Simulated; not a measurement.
**KTaO3, response to strain**

Base system: KTaO3 in the cubic perovskite structure (space group Pm-3m, No. 221; a = 3.952 Å).

Strains are applied to the cell. The atoms stay on their cubic sites by symmetry, so the polar off-centring that expansion favours in such perovskites is left out.

Calculations: LDA, PAW, 420 eV (spin-orbit coupling left out).

Candidates:
(a) isotropic strain +1.80 %
(b) isotropic strain +1.20 %
(c) isotropic strain +3.00 %
(d) isotropic strain +0.60 %
(e) isotropic strain +2.40 %

For the base:

Smallest direct gap: 2.73 eV

Order them by smallest direct gap, lowest first.

(c) isotropic strain +3.00 % (2.58 eV), (e) isotropic strain +2.40 % (2.61 eV), (a) isotropic strain +1.80 % (2.65 eV), (b) isotropic strain +1.20 % (2.68 eV), (d) isotropic strain +0.60 % (2.70 eV)

Spin-orbit coupling, missing from the scalar runs, can matter with Ta. No phonon test of stability was made.
